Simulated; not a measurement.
Start from TiCo in the CsCl type structure (space group Pm-3m, No. 221; a = 2.9405 Å; ferromagnetic). Axes: x, y, z lie along the cube axes.

Computed with Kohn–Sham DFT with the PBEsol functional, run with PAW and 420 eV plane waves, no spin-orbit coupling.

Free-standing slabs (2 atom(s) a layer) normal to [110] with 15 Å of vacuum; in-plane cell held at bulk.

One change was made to it. Results:

The magnetic state changes from ferromagnetic to non-magnetic; the largest site moment decreases by 0.75 μB, from 0.75 μB to 0.00 μB.

What was done to the base?
A. 5 layers
B. 6 layers
C. 1 layer

A, 5 layers. For comparison, the magnetic state in the other runs: 6 layers gives ferromagnetic; 1 layer gives ferrimagnetic.

The magnetic state is the one reached from the starting moments; the real material's order can differ, and small cells can't hold many antiferromagnetic ones. Stability against distortions was not tested. Seeded moments were not kept for 5 layers and 6 layers.
